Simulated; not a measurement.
## FeAs2 under a change: ↑↓↑↓ start, q = (1/2, 1/2, 1/2), 12 atoms

The parent structure is FeAs2 (space group Pnnm, No. 58; a = 5.244 Å, b = 5.906 Å, c = 2.841 Å; non-magnetic).

It is then changed as follows: the moments start antiparallel in the pattern ↑↓↑↓ in a 12-atom cell (cell doubled with q = (1/2, 1/2, 1/2) in the reciprocal basis of the base), and the cell is relaxed again.

Calculations: Kohn–Sham DFT with the PBEsol functional, run with PAW and 420 eV plane waves, spin-orbit coupling left out. k-mesh 6×6×12 (Γ-centred); smearing 0.05 eV (Fermi–Dirac).

| quantity | base | changed | shift |
|---|---|---|---|
| volume per atom | 14.66 Å³ | 14.66 Å³ | 0.00 Å³ |
| space group (of the atoms, moments ignored) | Pnnm (No. 58) | Pnnm (No. 58) | – |
| shortest interatomic distance | 2.327 Å | 2.327 Å | 0.000 Å |
| energy relative to the base (σ→0) | 0 meV/atom | 0 meV/atom | 0 meV/atom |
| band gap | 0.25 eV | 0.25 eV | 0.00 eV |
| gap character (in this cell's own zone, which can be folded) | indirect, R → Γ–Z (57 % along) | indirect, R → Γ–Z (57 % along) | – |
| width of the top valence band | 0.60 eV | 0.60 eV | 0.00 eV |

Cost of the whole job for the changed cell (relaxation, final SCF and bands): about 18 core-minutes (a rough figure).

Stability against distortions was not tested. Seeded moments were not kept for ↑↓↑↓ start, q = (1/2, 1/2, 1/2), 12 atoms and the base. The final runs are not spin-polarised. The zero or small gap of FeAs2 can change with the level of theory.
